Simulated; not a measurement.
Functionals compared on H on the 1x1 (01-12) surface of corundum (cut with top plane 2 O), one in a 1x1 cell, started at the site 'top O', in the program (plane waves, PAW). The structure was relaxed with PBE; the other rows are single points on it, each with its references at the same level. Cutoff 420 eV (500 eV for r2SCAN). The points keep PBE's geometry, so the relaxation of a polaron and the settling of charge on one site are left out.

Host crystal: corundum, with a band gap (PBE, scalar-relativistic without spin-orbit coupling).

Set-up: 31 atoms, 9.1 Å thick at the start under the adsorbate (thin: gaps and levels are the slab's own); mesh 4x4x1; 0.01 eV smearing; dipole correction on; 14 atoms held, the rest relaxed; no symmetry held; spin-polarised, ending with about 1.0 μB a cell; orders that need a larger cell were not tried, no spin-orbit, no U, no dispersion correction. At the end it is bonded to O. In PBE it is, or lies within 0.03 eV of, the lowest of the starts that converged. These notes are the PBE run's. r2SCAN: The program's check for a lower electronic state was not made. Adsorption energies are against ½ H2(g). A negative adsorption energy means that the adsorbate is more stable on the surface than in its reference.

| functional | adsorption energy (eV) | gap of the slab on its k-mesh (eV) | highest filled level below the top vacuum level (eV) | magnetic moment of the cell (μB) | rough cost of the single point |
|---|---|---|---|---|---|
| PBE | 1.53 | 0.18 | 3.66 | 1.00 | – |
| RPBE | 1.62 | 0.28 | 3.61 | 1.00 | about 4 core-minutes (a rough figure) |
| r2SCAN | … | … | … | 1.00 | about 6 core-minutes (a rough figure) |

Task: What belongs in the gaps?

Result: 
- r2SCAN, adsorption energy (eV): 1.59
- r2SCAN, gap of the slab on its k-mesh (eV): 0.79
- r2SCAN, highest filled level below the top vacuum level (eV): 3.92

The program is a code for electronic structure.
